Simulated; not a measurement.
## A computed series for MgI2: pressure series

Start from MgI2 in the CdI2 type structure (space group P-3m1, No. 164; a = 4.124 Å, c = 6.831 Å; layered, stacked along the Cartesian z axis).

Cell and atoms are relaxed at each pressure.

Computed with PBE-D3(BJ)/PAW, no spin-orbit coupling.

| pressure (GPa) | volume per atom (Å³/atom) |
|---|---|
| 0 | 33.544 |
| 0.3 | 32.964 |
| 0.7 | 32.323 |
| 1.5 | 31.287 |
| 3 | ? |
| 5 | 28.412 |
| 7.5 | 27.065 |
| 10 | 25.994 |

Fit the third-order Birch–Murnaghan form P(V) = (3B₀/2)[(V₀/V)^(7/3) − (V₀/V)^(5/3)]·[1 + (3/4)(B₀′ − 4)((V₀/V)^(2/3) − 1)] (squares taken in P) to the rows shown and predict the withheld row.

Least squares on the printed values gives V₀ = 33.477 Å³/atom, B₀ = 18.5 GPa, B₀′ = 6.1; this predicts 29.854 Å³/atom, and the run gives 29.840 Å³/atom, 0.014 lower.

Load acts through the strain it causes; cell and atoms are relaxed under it. No phonon test of stability was made. No other phases were tried under pressure.
